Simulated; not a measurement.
Consider this model of amorphous B10Te40. The frame is taken from the quench, at a set temperature of 300 K (mean kinetic temperature of the stretch 293 K), run with the CHGNet potential and a short-range wall. The volume is set by the preparation, not predicted. It is a model cell: composition and starting density were chosen by hand, and all elements were melted together. Levels lie close to the Fermi energy in this frame, and no moments were tried. The stretch lasted under a few ps.

```xyz
50
Lattice="11.4214 0.0000 0.0000 0.0000 11.4214 0.0000 0.0000 0.0000 11.4214" Properties=species:S:1:pos:R:3 pbc="T T T"
B      1.9167     9.5424     0.7364
B      8.3114     4.8788    10.3027
B      4.1723     1.5072     3.7511
B      1.4368     9.6014     5.5728
B      1.9487    11.0987     5.3964
B      7.0827     6.2526    10.1987
B      7.4918     7.5772    11.4157
B      8.7048     6.4602    10.8661
B      1.7445     7.9469     5.9481
B      9.7835     3.5409     2.9271
Te    10.0300     1.6019     2.0382
Te     2.1314     5.1919     8.8455
Te     6.0373     1.4327     2.7316
Te     2.3072     1.0715     2.7336
Te     5.4025     5.8260     0.1403
Te     6.5326     7.2005     8.3546
Te     7.6500     9.5432    10.8210
Te     0.9386     1.2860     6.2937
Te     9.5289     4.2856     8.6243
Te     0.5494     8.9640     3.7164
Te     4.5515     7.2479     2.4940
Te     0.8963     3.0747    10.3061
Te     2.6645     3.9008     0.9413
Te     3.8552    10.3184     0.4398
Te    10.2349     0.6839     9.3619
Te     8.7920     6.9228     1.6808
Te     7.9161     2.8988    11.0496
Te     3.6697     7.1885     5.1449
Te     3.8112     7.8238     9.3210
Te     1.6589     7.4603     1.0363
Te     4.1055     0.0082     5.5022
Te     9.1132     7.3584     6.8830
Te     7.9113     4.4906     3.2446
Te    10.5581     6.8930     9.7225
Te     6.6559     0.3315     8.8362
Te     9.1816    10.4242     3.0692
Te     0.5359     6.1707     5.6041
Te     7.8816     1.4351     5.7182
Te     4.6290     2.5258    10.7316
Te     7.0501     3.9904     6.8377
Te     4.0731     3.8537     7.3519
Te     3.4479     3.5824     4.1610
Te     7.1979     7.5712     4.9408
Te     0.1447    10.5937    11.1975
Te     1.2712     9.1879     7.6790
Te    10.2835     2.9292     4.8712
Te     3.7429     0.3871     8.9707
Te     0.0250     4.6585     2.0224
Te     6.3567     9.7400     3.0260
Te     9.0033    10.6926     7.2580
```

Level of theory: PBE-D3(BJ), scalar-relativistic without spin-orbit coupling, PAW (unnamed code default set, large-core Te) (plane waves to 420 eV). Sampling: one k-point at (1/4, 1/4, 1/4); Fermi-Dirac width 0.05 eV; no spin polarisation. One k-point is coarse where levels lie close to the Fermi energy, as here: forces can move by some tenths of an eV/Å on a denser mesh.

**Question.** What static pressure (without the ions' kinetic part) does the frame have on this sampling and cutoff?

**Answer.** 1.13 GPa

**Question.** Which atoms bear the largest forces, and how large is the r.m.s. force component?

**Answer.** Te46 (2.99 eV/Å along [0.23, -0.02, 0.97]), Te11 (2.35 eV/Å along [0.14, -0.66, -0.74]), Te45 (2.05 eV/Å along [-0.05, 0.09, 0.99]), B6 (2.01 eV/Å along [0.79, -0.11, 0.60]), B7 (1.91 eV/Å along [-0.11, -0.96, -0.27]), Te44 (1.74 eV/Å along [0.18, -0.78, 0.61]), Te17 (1.70 eV/Å along [0.07, 0.97, 0.24]), Te33 (1.44 eV/Å along [-0.75, 0.57, -0.33]). The r.m.s. component is 0.64 eV/Å.
